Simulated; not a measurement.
For HgF (mercury(I) fluoride, Hg₂F₂, calomel type; I4/mmm, No. 139), PBEsol (plane waves, PAW) gives:

```
Property                Value
-------------------  --------
lattice parameter a   3.679 Å
lattice parameter c  10.880 Å
```

Question: What does r²SCAN+rVV10 (PAW) give for the same quantities?

Answer: 
- lattice constant a: 3.593 Å (falls by 2.3 %)
- lattice parameter c: 11.014 Å (grows by 1.2 %)

Changes are worked out from the printed values.

Unless a cell is named, each level is at its own relaxed cell (PBEsol 18.41, r²SCAN+rVV10 17.77 Å³/atom).

Levels without +SOC leave out spin–orbit coupling, which shifts energies and cells of such heavy elements.

Caveats: the relaxation could not lower the start's symmetry, so the cell can be a saddle point above a distorted one (PBEsol, r²SCAN+rVV10). The program's density-functional and Hartree–Fock values are scalar-relativistic unless marked +SOC, with PAW data made under PBE.
